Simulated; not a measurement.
The parent structure is GaNi in the CsCl type structure (space group Pm-3m, No. 221; non-magnetic).

```
GaNi
1.0
    2.87308     0.00000     0.00000
    0.00000     2.87308     0.00000
    0.00000     0.00000     2.87308
Ga Ni
1 1
Direct
  0.00000   0.00000   0.00000
  0.50000   0.50000   0.50000
```

Cartesian axes are those of the cell as printed.

Computed with Kohn–Sham DFT with the PBEsol functional, run with PAW and 420 eV plane waves, scalar-relativistic without spin-orbit coupling.

Before the change:

```
Property                        Result
-----------------------------  -------
Shortest interatomic distance  2.488 Å
Band gap                          zero
```

Now apply this change: a free-standing slab of 4 layers (8 atoms, 2 a layer) is cut normal to [110], with 15 Å of vacuum and the in-plane cell held at bulk.

**Question.** Estimate the effect on the excess energy per area of both faces, change of the spacing d12 from its bulk value of 2.032 Å, shortest interatomic distance, change of the spacing d23 from its bulk value of 2.032 Å and band gap.

**Answer.** The excess energy per area of both faces (slab less bulk energy over the cell's area: twice a surface energy) amounts to 2.6 J/m² (uncertain by up to 0.1 J/m²); the change of the spacing d12 from its bulk value of 2.032 Å amounts to +1.9 %; the shortest interatomic distance drops by 0.099 Å (2.488 Å → 2.389 Å); the change of the spacing d23 from its bulk value of 2.032 Å amounts to -1.6 %; the band gap is still zero.

The excess energy carries the mismatch between the slab's and the bulk's meshes. Stability against distortions was not tested. Seeded moments were not kept for the base. All final runs are without spin polarisation.
